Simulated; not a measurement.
```yaml
crystal:
  lattice:
    - [18.50000, 0.00000, 0.00000]
    - [0.00000, 18.50000, 0.00000]
    - [0.00000, 0.00000, 5.48454]
  atoms:
    - { symbol: Si, position: [0.35328, 0.50000, 0.50000] }
    - { symbol: Si, position: [0.42676, 0.42676, 0.25148] }
    - { symbol: Si, position: [0.42676, 0.57324, 0.74852] }
    - { symbol: Si, position: [0.50000, 0.35328, 0.50000] }
    - { symbol: Si, position: [0.50000, 0.50000, 0.00000] }
    - { symbol: Si, position: [0.50000, 0.64672, 0.50000] }
    - { symbol: Si, position: [0.57324, 0.42676, 0.74852] }
    - { symbol: Si, position: [0.57324, 0.57324, 0.25148] }
    - { symbol: Si, position: [0.64672, 0.50000, 0.50000] }
    - { symbol: H, position: [0.30552, 0.45354, 0.65566] }
    - { symbol: H, position: [0.30552, 0.54646, 0.34434] }
    - { symbol: H, position: [0.37999, 0.37999, 0.09239] }
    - { symbol: H, position: [0.37999, 0.62001, 0.90761] }
    - { symbol: H, position: [0.45354, 0.30552, 0.65566] }
    - { symbol: H, position: [0.54646, 0.30552, 0.34434] }
    - { symbol: H, position: [0.45354, 0.69448, 0.34434] }
    - { symbol: H, position: [0.54646, 0.69448, 0.65566] }
    - { symbol: H, position: [0.62001, 0.37999, 0.90761] }
    - { symbol: H, position: [0.62001, 0.62001, 0.09239] }
    - { symbol: H, position: [0.69448, 0.45354, 0.34434] }
    - { symbol: H, position: [0.69448, 0.54646, 0.65566] }
```

Levels: PBE (plane waves to 420 eV, PAW); r2SCAN (plane waves to 500 eV, PAW); HSE06. Unmarked values and the geometry are of the first. Mesh 1×1×6. No spin polarisation. One-dimensional cell, images about 11 Å apart. A model structure. Only distortions within the start's symmetry and period were free. HSE06 ran on a 1×1×4 mesh and at PBE's edge points. Buckling under compression is shut out by symmetry and the short period.

Problem. Say what this body is, and give its properties.

Solution. H-capped Si nanowire along [100], 9 atoms a period besides the caps. An idealised model, cut from the bulk lattice.
* **largest distance between nuclei across the axis**: 7.40 Å
* **energy over the bulk Si and H2 molecule**: +94 meV per atom other than the caps
* **PBE gap**: 3.94 eV, direct at Γ
* **electron mass along the axis (PBE)**: 0.85 mₑ
* **hole mass along the axis (PBE)**: 3.5 mₑ
* **valence and conduction edges under the vacuum level (PBE)**: 6.38 and 2.44 eV
* **r2SCAN gap at this geometry**: 4.31 eV
* **HSE06 gap at this geometry**: 4.85 eV
* **axial stiffness dF/dε**: 11 nN
